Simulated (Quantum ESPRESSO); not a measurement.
Quantum ESPRESSO run on Mg6ZrAl (Amm2, 8 atoms in the cell): self-consistent single point.

Level of theory: Wu-Cohen GGA, SSSP 1.1.2 efficiency (PBE) pseudopotentials (plane waves; Quantum ESPRESSO 7.5).

```yaml
crystal:
  lattice:
    - [4.93327, 0.00000, 0.00000]
    - [0.00000, 3.20302, 5.51161]
    - [0.00000, -3.20302, 5.51161]
  atoms:
    - { symbol: Mg, position: [0.00000, 0.33493, 0.83287] }
    - { symbol: Mg, position: [0.00000, 0.83287, 0.33493] }
    - { symbol: Mg, position: [0.00000, 0.33298, 0.33298] }
    - { symbol: Mg, position: [0.50000, 0.16459, 0.67105] }
    - { symbol: Mg, position: [0.50000, 0.67105, 0.16459] }
    - { symbol: Mg, position: [0.50000, 0.16599, 0.16599] }
    - { symbol: Zr, position: [0.50000, 0.67466, 0.67466] }
    - { symbol: Al, position: [0.00000, 0.82293, 0.82293] }
```

Reference input (self-consistent single point, DFT, PBEsol, plane waves, SSSP 1.1.2 efficiency (PBE) pseudopotentials): ecutwfc = 40 Ry; ecutrho = 320 Ry; occupations = smearing; smearing = cold; degauss = 0.0036749 Ry; input_dft = pbesol; K_POINTS = automatic 4 4 4 1 1 1; conv_thr = 1e-11 Ry. This run's input differs from it in these lines:

```diff
@@ -17,3 +17,3 @@
     degauss = 0.0036749
-    input_dft = 'pbesol'
+    input_dft = 'wc'
 /
```

Output (repeated stretches shortened):

```
     Self-consistent Calculation

     iteration #  1     ecut=    40.00 Ry     beta= 0.70

     negative rho (up, down):  5.814E-02 0.000E+00

     total energy              =    -337.18376999 Ry
     estimated scf accuracy    <       0.60993017 Ry

     iteration #  2     ecut=    40.00 Ry     beta= 0.70

     negative rho (up, down):  5.847E-02 0.000E+00

     total energy              =    -337.28123387 Ry
     estimated scf accuracy    <       3.35908307 Ry

     iteration #  3     ecut=    40.00 Ry     beta= 0.70

     negative rho (up, down):  5.921E-02 0.000E+00

     total energy              =    -337.56153713 Ry
     estimated scf accuracy    <       0.18164000 Ry

   [... 9 blocks of this kind left out ...]

     iteration # 13     ecut=    40.00 Ry     beta= 0.70

     negative rho (up, down):  5.982E-02 0.000E+00

     total energy              =    -337.59004330 Ry
     estimated scf accuracy    <          7.5E-10 Ry

     iteration # 14     ecut=    40.00 Ry     beta= 0.70

     negative rho (up, down):  5.982E-02 0.000E+00
     End of self-consistent calculation

     the Fermi energy is     5.2214 ev

!    total energy              =    -337.59004330 Ry
     estimated scf accuracy    <          5.1E-12 Ry
     smearing contrib. (-TS)   =      -0.00002736 Ry
     internal energy E=F+TS    =    -337.59001594 Ry

     convergence has been achieved in  14 iterations

     negative rho (up, down):  5.982E-02 0.000E+00

     Forces acting on atoms (cartesian axes, Ry/au):

     atom    1 type  1   force =     0.00000000    0.00358673    0.00003911
     atom    2 type  1   force =     0.00000000   -0.00358673    0.00003911
     atom    3 type  1   force =     0.00000000    0.00000000    0.00062557
     atom    4 type  1   force =     0.00000000    0.00085802    0.00364508
     atom    5 type  1   force =     0.00000000   -0.00085802    0.00364508
   [... lines left out ...]
     Total force =     0.009381     Total SCF correction =     0.000006
   [... lines left out ...]

     negative rho (up, down):  5.982E-02 0.000E+00
          total   stress  (Ry/bohr**3)                   (kbar)     P=      -11.41
  -0.00008086   0.00000000   0.00000000          -11.90        0.00        0.00
   0.00000000  -0.00007744   0.00000000            0.00      -11.39        0.00
   0.00000000   0.00000000  -0.00007438            0.00        0.00      -10.94

   JOB DONE.
```

The run converged in 14 iterations. Against the reference run the pressure goes from -1.25 to -1.14 GPa and the largest force goes from 0.117 to 0.125 eV/Å.

The starting cell comes from a database of computed structures (which also holds hypothetical and non-ambient phases and stackings), without a prior relaxation at this level.

Cost on one core of a shared machine: roughly 60 s.
